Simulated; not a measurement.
Starting structure for the (110) surface of tetragonal BaTiO3 in its 1x1 cell (cut with top plane 2 O, bottom plane 2 O), relaxed from an ideal cut (the real face may reconstruct), outermost plane spacing 1.41 Å in the ideal cut (one of several cuts of this face), with 2 O a cell over the bulk's ratio, from a spin-polarised start.

```xyz
22
Lattice="4.2023 0.0000 0.0000 0.0000 5.6367 0.0000 0.0000 0.0000 27.5000" Properties=species:S:1:pos:R:3 pbc="T T T"
O      2.0070     1.4092     8.1133
O      2.0070     4.2275     8.1133
Ba     0.0368     2.8183     9.5225
O      4.0220     0.0000     9.5225
Ti     2.2103     0.0000     9.5225
O      2.0070     4.2275    10.9317
O      2.0070     1.4092    10.9317
Ba     0.0368     0.0000    12.3408
O      4.0220     2.8183    12.3408
Ti     2.2103     2.8183    12.3408
O      2.0070     1.4092    13.7500
O      2.0070     4.2275    13.7500
Ba     0.0368     2.8183    15.1592
O      4.0220     0.0000    15.1592
Ti     2.2103     0.0000    15.1592
O      2.0070     4.2275    16.5683
O      2.0070     1.4092    16.5683
Ba     0.0368     0.0000    17.9775
O      4.0220     2.8183    17.9775
Ti     2.2103     2.8183    17.9775
O      2.0070     1.4092    19.3867
O      2.0070     4.2275    19.3867
```

These are PBE (plane waves to 420 eV, PAW) values and carry that method's errors.

Set-up: 22 atoms, Ba4O14Ti4, 11.3 Å thick at the start; mesh 6x5x1; 0.025 eV smearing; dipole correction on; all atoms relaxed; start symmetry kept, larger cells not searched; spin-polarised from one start with parallel moments (other orders not tried), no spin-orbit, no U.

Problem. Which atoms move most when this structure relaxes, how far, and what energy is gained?

Solution. the energy falls by 1.55 eV. The run ends with a moment of 4.0 μB a cell, a value that depends on the mesh. Moves over a fifth of the largest (Å, atoms counted from 1):

```json
[
 {"atom": "Ba3", "Δx": "-0.06", "Δy": "0.00", "Δz": "-0.57"},
 {"atom": "Ba18", "Δx": "-0.06", "Δy": "0.00", "Δz": "0.57"},
 {"atom": "O1", "Δx": "0.03", "Δy": "-0.06", "Δz": "0.14"},
 {"atom": "O2", "Δx": "0.03", "Δy": "0.06", "Δz": "0.14"},
 {"atom": "O21", "Δx": "0.03", "Δy": "0.06", "Δz": "-0.14"},
 {"atom": "O22", "Δx": "0.03", "Δy": "-0.06", "Δz": "-0.14"},
 {"atom": "O4", "Δx": "0.06", "Δy": "0.00", "Δz": "0.10"},
 {"atom": "O19", "Δx": "0.06", "Δy": "0.00", "Δz": "-0.10"}
]
```

Path of the relaxation:

| step | E − E_final (eV) | largest force component (eV/Å) |
|---|---|---|
| 1 | 1.545 | 1.872 |
| 2 | 0.719 | 1.463 |
| 3 | 0.168 | 0.466 |
| 4 | 0.035 | 0.312 |
| 5 | 0.011 | 0.147 |
| 6 | 0.001 | 0.063 |
| 7 | 0.000 | 0.004 |
| 8 | 0.000 | 0.004 |
